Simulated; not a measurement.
Start of a relaxation of (CdSe)6/(HgS)6 zinc blende (001) superlattice on CdSe (CdSe and HgS held in this type, which need not be the stable form):

```
CELL_PARAMETERS angstrom
      4.38166     0.00000     0.00000
      0.00000     4.38166     0.00000
      0.00000     0.00000    36.15138
ATOMIC_POSITIONS crystal
  Cd 0.00000 0.00000 0.00000
  Se 0.50000 0.00000 0.04284
  Cd 0.50000 0.50000 0.08568
  Se 0.00000 0.50000 0.12852
  Cd 0.00000 0.00000 0.17136
  Se 0.50000 0.00000 0.21420
  Cd 0.50000 0.50000 0.25704
  Se 0.00000 0.50000 0.29988
  Cd 0.00000 0.00000 0.34272
  Se 0.50000 0.00000 0.38555
  Cd 0.50000 0.50000 0.42839
  Se 0.00000 0.50000 0.47123
  Hg 0.00000 0.00000 0.51290
  S  0.50000 0.00000 0.55339
  Hg 0.50000 0.50000 0.59389
  S  0.00000 0.50000 0.63438
  Hg 0.00000 0.00000 0.67488
  S  0.50000 0.00000 0.71537
  Hg 0.50000 0.50000 0.75586
  S  0.00000 0.50000 0.79636
  Hg 0.00000 0.00000 0.83685
  S  0.50000 0.00000 0.87735
  Hg 0.50000 0.50000 0.91784
  S  0.00000 0.50000 0.95833
```

Computed with PBE (plane waves to 420 eV, PAW). Spin–orbit coupling is left out. Its k-point mesh 7×7×1, Fermi–Dirac width 0.01 eV.

Held fixed: cell quantities a, b, angles; free forces relaxed under 0.02 eV/Å.

Q: What does it relax into, and how much energy is released?

A: The energy falls by 0.073 eV, and the end has space group Pmm2, which the start had and the run cannot lower.

```
CELL_PARAMETERS angstrom
      4.38166     0.00000     0.00000
      0.00000     4.38166     0.00000
      0.00000     0.00000    35.63494
ATOMIC_POSITIONS crystal
  Cd 0.00000 0.00000 0.99537
  Se 0.50000 0.00000 0.03870
  Cd 0.50000 0.50000 0.08204
  Se 0.00000 0.50000 0.12552
  Cd 0.00000 0.00000 0.16894
  Se 0.50000 0.00000 0.21242
  Cd 0.50000 0.50000 0.25585
  Se 0.00000 0.50000 0.29933
  Cd 0.00000 0.00000 0.34278
  Se 0.50000 0.00000 0.38627
  Cd 0.50000 0.50000 0.42975
  Se 0.00000 0.50000 0.47308
  Hg 0.00000 0.00000 0.51748
  S  0.50000 0.00000 0.55756
  Hg 0.50000 0.50000 0.59751
  S  0.00000 0.50000 0.63739
  Hg 0.00000 0.00000 0.67726
  S  0.50000 0.00000 0.71716
  Hg 0.50000 0.50000 0.75701
  S  0.00000 0.50000 0.79692
  Hg 0.00000 0.00000 0.83675
  S  0.50000 0.00000 0.87666
  Hg 0.50000 0.50000 0.91650
  S  0.00000 0.50000 0.95654
```
